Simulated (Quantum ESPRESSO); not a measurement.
**A self-consistent single point of NaCl (Fm-3m, 2 atoms in the cell) with Quantum ESPRESSO**

Method: PBE, GBRV 1.5 ultrasoft (PBE) pseudopotentials (plane waves; Quantum ESPRESSO).

This input was run:

```fortran
&control
 calculation = 'scf'
 prefix = 'NaCl'
 outdir = './tmp/'
 pseudo_dir = './'
 tprnfor = .true.
 tstress = .true.
/
&system
 ibrav = 0
 nat = 2
 ntyp = 2
 ecutwfc = 40
 ecutrho = 200
 occupations = 'smearing'
 smearing = 'fermi-dirac'
 degauss = 0.00147
/
&electrons
 conv_thr = 1.0d-8
 mixing_beta = 0.5
/
ATOMIC_SPECIES
Na    22.9898  na_pbe_v1.5.uspp.F.UPF
Cl    35.4500  cl_pbe_v1.4.uspp.F.UPF
CELL_PARAMETERS angstrom
   0.00000000     2.75075700     2.75075700
   2.75075700     0.00000000     2.75075700
   2.75075700     2.75075700     0.00000000
ATOMIC_POSITIONS angstrom
Na    0.00000000    0.00000000    0.00000000
Cl    2.75075700    2.75075700    2.75075700
K_POINTS automatic
8 8 8  0 0 0
```

Output (repeated stretches shortened):

```
     Message from routine setup:
     using ibrav=0 with symmetry is DISCOURAGED, use correct ibrav instead
     G-vector sticks info
     --------------------
     sticks:   dense  smooth     PW     G-vecs:    dense   smooth      PW
     Sum         745     595    187                13443     9577    1687

     bravais-lattice index     =            0
     lattice parameter (alat)  =       7.3513  a.u.
     unit-cell volume          =     280.9204 (a.u.)^3
     number of atoms/cell      =            2
     number of atomic types    =            2
     number of electrons       =        16.00
     number of Kohn-Sham states=           12
     kinetic-energy cutoff     =      40.0000  Ry
     charge density cutoff     =     200.0000  Ry
     scf convergence threshold =      1.0E-08
     mixing beta               =       0.5000
     number of iterations used =            8  plain     mixing
     Exchange-correlation=  SLA  PW   PBX  PBC
                           (   1   4   3   4   0   0   0)

     crystal axes: (cart. coord. in units of alat)
               a(1) = (   0.000000   0.707107   0.707107 )
               a(2) = (   0.707107   0.000000   0.707107 )
               a(3) = (   0.707107   0.707107   0.000000 )

     reciprocal axes: (cart. coord. in units 2 pi/alat)
               b(1) = ( -0.707107  0.707107  0.707107 )
               b(2) = (  0.707107 -0.707107  0.707107 )
               b(3) = (  0.707107  0.707107 -0.707107 )

     ./na_pbe_v1.5.uspp.F.UPF
     Pseudo is Ultrasoft, Zval =  9.0
     Using radial grid of  819 points,  5 beta functions with:
     Q(r) pseudized with  8 coefficients,  rinner =    1.250   1.250   1.250
                                                       1.250   1.250

     ./cl_pbe_v1.4.uspp.F.UPF
     Pseudo is Ultrasoft + core correction, Zval =  7.0
     Using radial grid of  909 points,  6 beta functions with:
     Q(r) pseudized with  8 coefficients,  rinner =    1.300   1.300   1.300
                                                       1.300   1.300

     atomic species   valence    mass     pseudopotential
     Na                9.00    22.98980     Na( 1.00)
     Cl                7.00    35.45000     Cl( 1.00)

     48 Sym. Ops., with inversion, found

   Cartesian axes

     site n.     atom                  positions (alat units)
         1        Na     tau(   1) = (   0.0000000   0.0000000   0.0000000  )
         2        Cl     tau(   2) = (   0.7071068   0.7071068   0.7071068  )

     number of k points=    29  Fermi-Dirac smearing, width (Ry)=  0.0015
                       cart. coord. in units 2pi/alat
        k(    1) = (   0.0000000   0.0000000   0.0000000), wk =   0.0039062
        k(    2) = (   0.0883883   0.0883883  -0.0883883), wk =   0.0312500
        k(    3) = (   0.1767767   0.1767767  -0.1767767), wk =   0.0312500
   [... 26 lines left out ...]

     Dense  grid:    13443 G-vectors     FFT dimensions: (  36,  36,  36)

     Smooth grid:     9577 G-vectors     FFT dimensions: (  30,  30,  30)

     Initial potential from superposition of free atoms

     starting charge      15.9937, renormalised to      16.0000

     negative rho (up, down):  1.469E-02 0.000E+00

     Self-consistent Calculation

     iteration #  1     ecut=    40.00 Ry     beta= 0.50
     Davidson diagonalization with overlap
     ethr =  1.00E-02,  avg # of iterations =  5.8

     Threshold (ethr) on eigenvalues was too large:
     Diagonalizing with lowered threshold

     Davidson diagonalization with overlap
     ethr =  3.04E-04,  avg # of iterations =  2.8

     negative rho (up, down):  1.506E-02 0.000E+00

     total energy              =    -128.89127232 Ry
     estimated scf accuracy    <       0.04660652 Ry

     iteration #  2     ecut=    40.00 Ry     beta= 0.50
     Davidson diagonalization with overlap
     ethr =  2.91E-04,  avg # of iterations =  2.0

     negative rho (up, down):  1.474E-02 0.000E+00

     total energy              =    -128.90012826 Ry
     estimated scf accuracy    <       0.00208859 Ry

     iteration #  3     ecut=    40.00 Ry     beta= 0.50
     Davidson diagonalization with overlap
     ethr =  1.31E-05,  avg # of iterations =  4.0

     negative rho (up, down):  1.442E-02 0.000E+00

     total energy              =    -128.90042766 Ry
     estimated scf accuracy    <       0.00050628 Ry

   [... 2 blocks of this kind left out ...]

     iteration #  6     ecut=    40.00 Ry     beta= 0.50
     Davidson diagonalization with overlap
     ethr =  2.79E-09,  avg # of iterations =  2.0

     negative rho (up, down):  1.438E-02 0.000E+00

     total energy              =    -128.90048458 Ry
     estimated scf accuracy    <       0.00000009 Ry

     iteration #  7     ecut=    40.00 Ry     beta= 0.50
     Davidson diagonalization with overlap
     ethr =  5.48E-10,  avg # of iterations =  2.0

     negative rho (up, down):  1.438E-02 0.000E+00

     End of self-consistent calculation

          k = 0.0000 0.0000 0.0000 (  1243 PWs)   bands (ev):

   -47.1976 -19.1151 -19.1151 -19.1151 -11.2538   1.5864   1.5864   1.5864
     6.9929  12.6854  12.6854  12.6854

          k = 0.0884 0.0884-0.0884 (  1209 PWs)   bands (ev):

   -47.1974 -19.1213 -19.1155 -19.1155 -11.1961   1.1734   1.5382   1.5382
     7.5188  12.1814  12.8952  12.8953

   [... 27 blocks of this kind left out ...]

     the Fermi energy is     5.1335 ev

!    total energy              =    -128.90048461 Ry
     estimated scf accuracy    <          2.7E-09 Ry
     smearing contrib. (-TS)   =       0.00000000 Ry
     internal energy E=F+TS    =    -128.90048461 Ry

     The total energy is F=E-TS. E is the sum of the following terms:
     one-electron contribution =     -78.85134953 Ry
     hartree contribution      =      44.42285155 Ry
     xc contribution           =     -23.93395360 Ry
     ewald contribution        =     -70.53803303 Ry

     convergence has been achieved in   7 iterations

     negative rho (up, down):  1.438E-02 0.000E+00

     Forces acting on atoms (cartesian axes, Ry/au):

     atom    1 type  1   force =     0.00000000    0.00000000    0.00000000
     atom    2 type  2   force =     0.00000000    0.00000000    0.00000000

     Total force =     0.000000     Total SCF correction =     0.000000

     negative rho (up, down):  1.438E-02 0.000E+00
          total   stress  (Ry/bohr**3)                   (kbar)     P=       32.76
   0.00022270   0.00000000   0.00000000           32.76        0.00        0.00
   0.00000000   0.00022270   0.00000000            0.00       32.76        0.00
   0.00000000   0.00000000   0.00022270            0.00        0.00       32.76

   JOB DONE.
```

The run converged in 7 iterations.

The starting cell comes from a database of computed structures (which also holds hypothetical and non-ambient phases and stackings), without a prior relaxation at this level. Its lattice was rescaled by a random factor within 2.5 % of one. With a pressure of about 3 GPa the cell is away from its equilibrium volume at this level.
